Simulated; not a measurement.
KMgH$_{3}$ (Pm-3m): ε∞ = 3.802, static ε₀ = 8.947, effective LO energy 117 meV, hole mass 0.681 mₑ (band masses from PBEsol, rigid bands in cell and atoms relaxed with PBEsol; dielectric constants and zone-centre modes from LDA on its own relaxed cell).

Task: Work out the Fröhlich coupling α = (1/ε∞ − 1/ε₀) √(m Ry/ħω_LO) and what it means for transport at 300 K.

Result: 1/ε∞ − 1/ε₀ = 0.151 and √(m × 13.606 eV/ħω) = 8.89, so α = 1.34; in weak coupling the polaron mass is about m(1 + α/6). No mobility is given: intermediate coupling to a stiff mode, where neither simple mobility formula holds.

Model: isotropic Fröhlich coupling of one parabolic band to one effective longitudinal optical (LO) phonon, from the dielectric constants and phonon modes at the zone centre, chosen so that α equals the sum over the polar modes. Acoustic, nonpolar, intervalley and impurity scattering are left out, and they lower the mobility further; with several valleys or bands the averaged mass is a rough stand-in. Semilocal functionals tend to overestimate ε∞, which makes α low and the mobility high.

Formula and space group known from diffraction (Crystallography Open Database), not checked to be the room-temperature form: KMgH3 (Pm-3m).
